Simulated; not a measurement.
## HfO2: response to strain

The parent structure is HfO2 (space group P4_2/nmc, No. 137; a = 3.6048 Å, c = 5.2650 Å). Axes: x, y, z lie along a, b, c of the conventional cell.

Strains are applied to the cell and any free atomic positions relax; under stress the whole cell relaxes.

All numbers come from PBE, PAW, 420 eV (scalar-relativistic without spin-orbit coupling), earlier PAW set.

Candidates:
(a) uniaxial strain ε_yy = +0.61 %
(b) uniaxial strain ε_yy = −3.20 %
(c) uniaxial stress, 8 GPa tension along z

Notes on the quantities. energy relative to the base: free energy F.

Question: Order them by energy relative to the base, highest first.

Answer: (b) uniaxial strain ε_yy = −3.20 % (+14 meV/atom), (c) uniaxial stress, 8 GPa tension along z (+12 meV/atom), (a) uniaxial strain ε_yy = +0.61 % (+0.5 meV/atom)

Stability under load was not tested beyond the relaxation. This is not the structure that HfO2 has at room temperature and ambient pressure.
